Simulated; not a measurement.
A run: Mg2Ge with a change (biaxial strain +0.45 %, plane normal [001], relaxed out of plane); PBE, PAW, 420 eV (scalar-relativistic without spin-orbit coupling).

Input:

Input:
```yaml
crystal:
  lattice:
    - [4.5609406604, 0, 0]
    - [0, 4.5609406604, 0]
    - [2.2804703302, -2.2804703302, 3.2034003558]
  atoms:
    - { symbol: Ge, position: [0, 0, 0] }
    - { symbol: Mg, position: [0.75, 0.75, 0.5] }
    - { symbol: Mg, position: [0.25, 0.25, 0.5] }
basis: { ecutwfc: 420, ecutrho_ratio: 4, xc_grid: 2, fft_grid_basis: typed }
kpoints: { mp_grid: { grid: [9, 9, 9] } }
hamiltonian:
  xc: pbe
  dispersion: none
  pseudopotentials: { kind: paw }
scf: { occupations: { method: fermi_dirac, width: 0.05 } }
relax: { f_tol: 0.005, max_steps: 50, cell: { stress_tol: 0.01, fix: [a, b, gamma] } }
output: { forces: true, stress: true }
checkpoint: { write: state.ck, write_every: 1000 }
```

Output (explanatory and most iteration lines left out):

```
Relaxation: its limit of steps is 50 (relax.max_steps)
Pseudopotential: Ge, paw, valence charge 14
Pseudopotential: Mg, paw, valence charge 10
Crystal: 3 atoms, lattice volume = 66.638 Å³
Basis set: ecut = 420 eV, 1299 PW (Γ), exchange–correlation on 64×64×64 points (8 copies of the dense FFT grid, shifted against one another)
Bands: 21, of which v1, the nominal top of the filled ones, is band 17 counted from 1 (16 counted from 0)
Symmetry: 16 space group operations
Space group: I4/mmm (ITA 139), of the structure as read, at distance tolerance 4.1e-5 Å
k-points: 75 of 729
Functional: x = pbe(κ = 0.804, μ = 0.2195149727645171), c = pbe(β = 0.06672455060314922)
SCF iter   1: F=—  HF=-8143.423345 eV  |F-HF|=—  |Δ(HF+E_count)|=         —  Δρ=4.51e-3  dr2=3.62e-2  ethr=1.77e-3  ⟨swp⟩=6.0  Hψ=6967  notcnv=0
SCF iter   2: F=—  HF=-8143.413506 eV  |F-HF|=—  |Δ(HF+E_count)|=   9.84e-3  Δρ=1.35e-3  dr2=1.31e-3  ethr=1.07e-4  ⟨swp⟩=2.0  Hψ=2747  notcnv=0
SCF 1 converged in 6 iterations: F = -8143.413590 eV  dr2 = 7.18e-9
relax step   1: F+E_penalty+E_count = -8143.41358994 eV  Δ(F+E_penalty+E_count) = +0.000e0 eV  max|allowed force component| = 9.203e-31 eV/Å  Δτ_max = 0.0000 Å  P = -0.329 GPa  Ω = 66.638 Å³  fix = [a, b, gamma]  reactions: a -0.520, b -0.520 GPa  (6 SCF iters, dr2 threshold 1.00e-7 eV, accepted)
[... steps on the carried basis left out ...]
relax step   3: F+E_penalty+E_count = -8143.41359339 eV  Δ(F+E_penalty+E_count) = -1.219e-6 eV  max|allowed force component| = 8.415e-30 eV/Å  Δτ_max = 0.0000 Å  P = -0.353 GPa  Ω = 66.671 Å³  energy of the carried Pulay correction = -2.082e-6 eV  fix = [a, b, gamma]  reactions: a -0.530, b -0.530 GPa  (3 SCF iters, dr2 threshold 7.07e-10 eV, accepted)
Crystal: 3 atoms, lattice volume = 66.671 Å³
SCF iter   1: F=—  HF=-8143.413514 eV  |F-HF|=—  |Δ(HF+E_count)|=         —  Δρ=9.08e-5  dr2=1.16e-7  ethr=2.93e-8  ⟨swp⟩=3.4  Hψ=11313  notcnv=0
SCF iter   2: F=—  HF=-8143.413574 eV  |F-HF|=—  |Δ(HF+E_count)|=   5.99e-5  Δρ=4.54e-5  dr2=2.91e-8  ethr=3.41e-10  ⟨swp⟩=2.2  Hψ=2610  notcnv=0
SCF 4 converged in 6 iterations: F = -8143.413595 eV  dr2 = 3.19e-13
SCF converged after 6 iterations
Free energy (F): -8143.413595 eV
Internal energy: -8143.412963 eV  (E = F + TS)
E sigma→0 (E₀):  -8143.413279 eV
Entropy (-TS):   -0.000633 eV (-0.211 meV/atom)
Fermi energy:    6.792194 eV
--- Forces (eV/Å), atoms counted from 1 ---
  atom   1  Ge    -0.00000000     0.00000000     0.00000000
  atom   2  Mg     0.00000000     0.00000000     0.00000000
  atom   3  Mg     0.00000000     0.00000000     0.00000000
--- Stress (GPa, compression-positive) ---
       -0.529791       0.000000       0.000000
        0.000000      -0.529791       0.000000
        0.000000       0.000000       0.000006
  P = ⅓ Tr σ = -0.3532 GPa (-3.532 kbar)
--- Relaxed structure (3 steps of the walk, 3 accepted, 1 SCFs on fresh bases) ---
  cell:  # Å, volume = 66.6712 Å³
    - [4.5609406604, 0.0, 0.0]
    - [0.0, 4.5609406604, 0.0]
    - [2.2804703302, -2.2804703302, 3.20500945342428]
  atoms:
    - { symbol: Ge, position: [2.569763789919528e-37, -1.0233796928280654e-37, -1.565662111021367e-37] }
    - { symbol: Mg, position: [0.7499999999999999, 0.7499999999999999, 0.49999999999999994] }
    - { symbol: Mg, position: [0.24999999999999997, 0.24999999999999997, 0.49999999999999994] }
```

No phonon test of stability was made. The cell was made from Mg₂Ge in the anti-fluorite structure (space group Fm-3m, No. 225) by this change: biaxial strain +0.45 %, plane normal [001], relaxed out of plane.
